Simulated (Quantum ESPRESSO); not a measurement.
**Worked example: self-consistent single point of Li (Im-3m, 1 atom in the cell) in Quantum ESPRESSO**

Method: PBEsol, PseudoDojo standard norm-conserving (PBESOL) pseudopotentials (plane waves; Quantum ESPRESSO).

The input file:

```fortran
&control
   calculation = 'scf',
   outdir = './work',
   pseudo_dir = './',
   verbosity = 'high',
   tprnfor = .true.,
   tstress = .true.,
/
&system
   ibrav = 3,
   celldm(1) = 6.6149296075,
   nat = 1,
   ntyp = 1,
   ecutwfc = 75,
   occupations = 'smearing',
   smearing = 'gaussian',
   degauss = 0.0073499,
/
&electrons
   conv_thr = 1.0d-9,
   mixing_beta = 0.4,
/
ATOMIC_SPECIES
Li     6.9400  Li.upf
ATOMIC_POSITIONS angstrom
Li    0.0000000000    0.0000000000    0.0000000000
K_POINTS automatic
13 13 13  0 0 0
```

Log, with long lists cut:

```
     G-vector sticks info
     --------------------
     sticks:   dense  smooth     PW     G-vecs:    dense   smooth      PW
     Sum         739     739    221                12695    12695    2123

     bravais-lattice index     =            3
     lattice parameter (alat)  =       6.6149  a.u.
     unit-cell volume          =     144.7257 (a.u.)^3
     number of atoms/cell      =            1
     number of atomic types    =            1
     number of electrons       =         3.00
     number of Kohn-Sham states=            6
     kinetic-energy cutoff     =      75.0000  Ry
     charge density cutoff     =     300.0000  Ry
     scf convergence threshold =      1.0E-09
     mixing beta               =       0.4000
     number of iterations used =            8  plain     mixing
     Exchange-correlation= PBESOL
                           (   1   4  10   8   0   0   0)

     crystal axes: (cart. coord. in units of alat)
               a(1) = (   0.500000   0.500000   0.500000 )
               a(2) = (  -0.500000   0.500000   0.500000 )
               a(3) = (  -0.500000  -0.500000   0.500000 )

     reciprocal axes: (cart. coord. in units 2 pi/alat)
               b(1) = (  1.000000  0.000000  1.000000 )
               b(2) = ( -1.000000  1.000000  0.000000 )
               b(3) = (  0.000000 -1.000000  1.000000 )

     ./Li.upf
     Pseudo is Norm-conserving, Zval =  3.0
     Using radial grid of 1944 points,  4 beta functions with:

     atomic species   valence    mass     pseudopotential
     Li                3.00     6.94000     Li( 1.00)

     48 Sym. Ops., with inversion, found

     point group O_h (m-3m)
     there are 10 classes
   Cartesian axes

     site n.     atom                  positions (alat units)
         1        Li     tau(   1) = (   0.0000000   0.0000000   0.0000000  )

   Crystallographic axes

     site n.     atom                  positions (cryst. coord.)
         1        Li     tau(   1) = (  0.0000000  0.0000000  0.0000000  )

     number of k points=    84  Gaussian smearing, width (Ry)=  0.0073
                       cart. coord. in units 2pi/alat
        k(    1) = (   0.0000000   0.0000000   0.0000000), wk =   0.0009103
        k(    2) = (   0.0000000  -0.0769231   0.0769231), wk =   0.0109240
        k(    3) = (   0.0000000  -0.1538462   0.1538462), wk =   0.0109240
   [... 81 lines left out ...]

     Dense  grid:    12695 G-vectors     FFT dimensions: (  32,  32,  32)

     Initial potential from superposition of free atoms

     starting charge       2.9952, renormalised to       3.0000

     Self-consistent Calculation

     iteration #  1     ecut=    75.00 Ry     beta= 0.40
     Davidson diagonalization with overlap

---- Real-time Memory Report at c_bands before calling an iterative solver
            59 MiB given to the printing process from OS
            25 MiB allocation reported by mallinfo(arena+hblkhd)
------------------
     ethr =  1.00E-02,  avg # of iterations =  6.5

     Threshold (ethr) on eigenvalues was too large:
     Diagonalizing with lowered threshold

     Davidson diagonalization with overlap

---- Real-time Memory Report at c_bands before calling an iterative solver
            59 MiB given to the printing process from OS
            26 MiB allocation reported by mallinfo(arena+hblkhd)
------------------
     ethr =  9.97E-06,  avg # of iterations =  5.3

     total energy              =     -14.30856514 Ry
     estimated scf accuracy    <       0.00029345 Ry

     iteration #  2     ecut=    75.00 Ry     beta= 0.40
     Davidson diagonalization with overlap

---- Real-time Memory Report at c_bands before calling an iterative solver
            63 MiB given to the printing process from OS
            30 MiB allocation reported by mallinfo(arena+hblkhd)
------------------
     ethr =  9.78E-06,  avg # of iterations =  1.0

     total energy              =     -14.30852136 Ry
     estimated scf accuracy    <       0.00009309 Ry

     iteration #  3     ecut=    75.00 Ry     beta= 0.40
     Davidson diagonalization with overlap

---- Real-time Memory Report at c_bands before calling an iterative solver
            65 MiB given to the printing process from OS
            31 MiB allocation reported by mallinfo(arena+hblkhd)
------------------
     ethr =  3.10E-06,  avg # of iterations =  1.1

     total energy              =     -14.30852728 Ry
     estimated scf accuracy    <       0.00000085 Ry

     iteration #  4     ecut=    75.00 Ry     beta= 0.40
     Davidson diagonalization with overlap

---- Real-time Memory Report at c_bands before calling an iterative solver
            65 MiB given to the printing process from OS
            31 MiB allocation reported by mallinfo(arena+hblkhd)
------------------
     ethr =  2.82E-08,  avg # of iterations =  1.5

     total energy              =     -14.30852735 Ry
     estimated scf accuracy    <          8.8E-09 Ry

     iteration #  5     ecut=    75.00 Ry     beta= 0.40
     Davidson diagonalization with overlap

---- Real-time Memory Report at c_bands before calling an iterative solver
            65 MiB given to the printing process from OS
            31 MiB allocation reported by mallinfo(arena+hblkhd)
------------------
     ethr =  2.93E-10,  avg # of iterations =  1.9

     End of self-consistent calculation

          k = 0.0000 0.0000 0.0000 (  1553 PWs)   bands (ev):

   -45.2747  -2.7128  14.8819  14.8819  14.8819  19.4499

     occupation numbers
     1.0000   1.0000   0.0000   0.0000   0.0000   0.0000

          k = 0.0000-0.0769 0.0769 (  1557 PWs)   bands (ev):

   -45.2738  -2.6031  14.1340  14.3546  14.6927  18.0516

     occupation numbers
     1.0000   1.0000   0.0000   0.0000   0.0000   0.0000

   [... 82 blocks of this kind left out ...]

     the Fermi energy is     0.8334 ev

!    total energy              =     -14.30852735 Ry
     estimated scf accuracy    <          9.4E-10 Ry
     smearing contrib. (-TS)   =      -0.00016375 Ry
     internal energy E=F+TS    =     -14.30836360 Ry

     The total energy is F=E-TS. E is the sum of the following terms:
     one-electron contribution =      -9.74072084 Ry
     hartree contribution      =       3.61636237 Ry
     xc contribution           =      -3.23261442 Ry
     ewald contribution        =      -4.95139072 Ry

     convergence has been achieved in   5 iterations

     Forces acting on atoms (cartesian axes, Ry/au):

     atom    1 type  1   force =     0.00000000    0.00000000    0.00000000

     Total force =     0.000000     Total SCF correction =     0.000000

          total   stress  (Ry/bohr**3)                   (kbar)     P=       -7.45
  -0.00005063  -0.00000000   0.00000000           -7.45       -0.00        0.00
  -0.00000000  -0.00005063   0.00000000           -0.00       -7.45        0.00
   0.00000000  -0.00000000  -0.00005063            0.00       -0.00       -7.45

   JOB DONE.
```

The run converged in 5 iterations.

The starting cell has typed, rounded lattice constants, without a prior relaxation at this level. Its lattice was rescaled by up to half a per cent.
